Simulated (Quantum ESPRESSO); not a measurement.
## Equation of state of Sn (space group 141): energy against volume (Quantum ESPRESSO, PBE)

```xyz
2
Lattice="-2.8632 2.8632 1.5617 2.8632 -2.8632 1.5617 2.8632 2.8632 -1.5617" Properties=species:S:1:pos:R:3 pbc="T T T"
Sn     0.0000     0.0000     0.0000
Sn     0.0000     2.8632     0.7809
```

Level of theory: PBE, GBRV 1.5 ultrasoft (PBE) pseudopotentials (plane waves; Quantum ESPRESSO 7.5). Settings: ecutwfc = 52 Ry; ecutrho = 260 Ry; occupations = smearing; smearing = fermi-dirac; degauss = 0.0036749 Ry; potentials = {Sn: sn_pbe_v1.4.uspp.F.UPF}; K_POINTS = automatic 21 21 21 0 0 0; conv_thr = 1e-10 Ry. The cell above is the first row's. The rows scale it uniformly. In all rows fractional positions and the k mesh are held. E is the free energy at the stated smearing, counted from the lowest row.

| V (Å^3/atom) | E (meV/atom) |
|---|---|
| 25.605 | ? |
| 26.162 | 30.39 |
| 26.719 | 16.41 |
| 27.275 | 7.03 |
| 27.832 | 1.71 |
| 28.388 | 0.00 |
| 28.945 | 1.57 |
| 29.502 | 6.02 |
| 30.058 | 13.04 |

Using the third-order Birch-Murnaghan form, a cubic in V^(-2/3), estimate the missing E at V = 25.605 from the other rows, showing the fit.

With u = V^(-2/3) - 0.108, the rows have u = 0.005471, 0.003889, 0.002363, 0.000886, -0.000541, -0.001924, -0.003263, -0.004559. Least squares gives E = 0.256 + 896.4·u + 825876·u² + 3101241·u³. Residuals (row less fit): 0.002, -0.005, 0.003, 0.009, -0.012, 0.004, 0.003, -0.001; standard error 0.009 (degrees of freedom: 4). Its minimum lies at u = -0.000544, so V0 = (0.107456)^(-3/2) = 28.39. There d²E/du² = 1642000 and d³E/du³ = 1.861e7, so B0 = (4/9) × 28.39^(-7/3) × 1642000 × 0.160218 = 47.5 GPa (the last factor turns the table's units into GPa), and B0' = 4 + (2/3) × 0.107456 × (1.861e7)/1642000 = 4.8. The program's pressures in the fitted runs (not shown) pass through zero at V = 27.35, 3.67 % from this V0. At the withheld row, u = 0.007111, so E = 0.256 + 896.4 × 0.007111 + 825876 × 0.007111² + 3101241 × 0.007111³ = 49.507 meV/atom. The calculation gives 49.49 meV/atom, 0.017 meV/atom below the prediction (under 0.05 % of the range of E in the table). The row lies outside the fitted rows, so this is an extrapolation. From the scatter of the fitted rows alone, a prediction at this place has a standard error of 0.026 meV/atom, so the miss is 0.7 times that.

Carrying the step between the two nearest rows on in a straight line would have given 44.37, off by 5.12; series whose last step already gives the withheld value aren't shown. The scan was laid around a cell of about the measured size, scaled by a guess for this functional; axis ratios and inner coordinates come from that cell. The runs keep the symmetry of the cell, so they don't test it for distortions. The shape of the cell and the inner coordinates aren't relaxed, so V0 and B0 belong to this uniform scaling; a relaxed crystal lies no higher in energy and is usually softer. Cutoffs and mesh are single choices, not tested for convergence of this quantity. Series with a scatter that would blur these digits, or in which a gap closes, are not shown. Nor are scans whose minimum lies at an end fitted in this form.
